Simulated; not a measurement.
The reference is CdSe in the wurtzite structure (space group P6_3mc, No. 186; a = 4.383 Å, c = 7.154 Å). Axes: x lies along a and z along c of the hexagonal cell.

Calculations: PBE (PAW, no SOC).

Modification: a pure shear with ε_xz = ε_zx = 0.0033, atoms relaxed at fixed cell.

Question: What does the calculation give for the energy relative to the base after the change?

Answer: The energy is nearly the same.

Question: Estimate the effect on the stress.

Answer: The stress (xx, yy, zz, yz, xz, xy; compression positive) comes out as (0.00, 0.00, 0.00, 0.00, -0.08, 0.00) GPa.

The cells carry an imposed strain or load. Whether these cells are dynamically stable was not tested.
